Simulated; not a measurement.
Subject: the energy of one form of BN over another. The value is E(A) − E(B), in meV per atom.

A: BN (Pm-3n), 12 atoms in the cell; this is a structure built by hand that this text hasn't matched to a measured one, k-point mesh 8×8×8 on the run's own vectors.
```yaml
crystal:
  lattice:
    - [4.42052, 0.00000, 0.00000]
    - [0.00000, 4.42052, 0.00000]
    - [0.00000, 0.00000, 4.42052]
  atoms:
    - { symbol: B, position: [0.25000, 0.00000, 0.50000] }
    - { symbol: B, position: [0.75000, 0.00000, 0.50000] }
    - { symbol: B, position: [0.50000, 0.25000, 0.00000] }
    - { symbol: B, position: [0.50000, 0.75000, 0.00000] }
    - { symbol: B, position: [0.00000, 0.50000, 0.25000] }
    - { symbol: B, position: [0.00000, 0.50000, 0.75000] }
    - { symbol: N, position: [0.25000, 0.50000, 0.00000] }
    - { symbol: N, position: [0.75000, 0.50000, 0.00000] }
    - { symbol: N, position: [0.00000, 0.25000, 0.50000] }
    - { symbol: N, position: [0.00000, 0.75000, 0.50000] }
    - { symbol: N, position: [0.50000, 0.00000, 0.25000] }
    - { symbol: N, position: [0.50000, 0.00000, 0.75000] }
```

B: BN (P6₃/mmc), 4 atoms in the cell, k-point mesh 18×18×6 on the run's own vectors.
```xyz
4
Lattice="2.5064 0.0000 0.0000 -1.2532 2.1706 0.0000 0.0000 0.0000 6.6170" Properties=species:S:1:pos:R:3 pbc="T T T"
B      0.0000     1.4471     1.6543
B      1.2532     0.7235     4.9628
N      0.0000     1.4471     4.9628
N      1.2532     0.7235     1.6543
```

All numbers come from an electronic-structure code, plane waves with PAW, the program's default PAW set, cutoff 420 eV, 500 eV for r2SCAN. The structures are at rest with PBE+D3(BJ); other levels are single points on them. HSE06 runs on coarser k-point meshes, mended by the PBE difference between the two meshes. Neutral cells; Fermi-Dirac smearing of at most 0.05 eV in the solids, energies taken to zero width. The lattices are those relaxed with PBE+D3(BJ), so at other levels the solids can be strained, which adds to the spread. A dispersion term (D3(BJ), or D4 for r2SCAN) was computed beside these levels and is taken off wherever the name lacks it. Static lattices, no vibrational contributions. No structure search was made; lower ones may exist. No phonons were computed, so the higher form may be unstable once its symmetry is let go.

What value does r2SCAN+D4 give?

350 meV/atom for A less B, so BN (P6₃/mmc) (B) lies lower.

List the value at the remaining levels and say how far they part.


```json
[
 {"Functional": "PBE", "value (meV/atom)": "322", "less r2SCAN+D4": "-28"},
 {"Functional": "PBE+D3(BJ)", "value (meV/atom)": "294", "less r2SCAN+D4": "-56"},
 {"Functional": "HSE06", "value (meV/atom)": "318", "less r2SCAN+D4": "-32"}
]
```

The levels span 56 meV/atom, from PBE+D3(BJ) (294) to r2SCAN+D4 (350).
